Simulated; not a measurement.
**How far PBE-D3(BJ) and r2SCAN+rVV10 part for Sb2Te3, pressure 5 GPa**

Consider Sb₂Te₃ in the Bi2Te3 type structure (space group R-3m, No. 166; a = 4.276 Å, c = 29.825 Å (hexagonal axes)).

(Cell as relaxed with PBE-D3(BJ).)

Levels (PAW): PBE-D3(BJ) (420 eV, no spin-orbit coupling); r2SCAN+rVV10 (500 eV, no spin-orbit coupling).

Each level relaxes its own structure.

```json
[
 {"base": "volume per atom", "PBE-D3(BJ)": "31.49 Å³", "r2SCAN+rVV10": "32.80 Å³"},
 {"base": "lattice parameter a", "PBE-D3(BJ)": "8.081 bohr", "r2SCAN+rVV10": "8.099 bohr"}
]
```

One thing is altered: a hydrostatic pressure of 5 GPa.

| quantity | PBE-D3(BJ) | r2SCAN+rVV10 |
|---|---|---|
| c/a ratio | 6.972 | 7.016 |
| lattice parameter a | 7.838 bohr | 7.888 bohr |

PBE-D3(BJ)'s c/a ratio lies 0.044 below r2SCAN+rVV10's; PBE-D3(BJ)'s lattice parameter a lies 0.050 bohr below r2SCAN+rVV10's (0.6 %). Neither level is exact; r2SCAN+rVV10 is the comparison here, not a measurement.

A case with no gap was solved on a k-mesh chosen for an insulator, which is coarse for it. Load acts through the strain it causes; cell and atoms are relaxed under it. Stability against distortions was not tested. Competing high-pressure phases were not computed. The final runs are not spin-polarised.
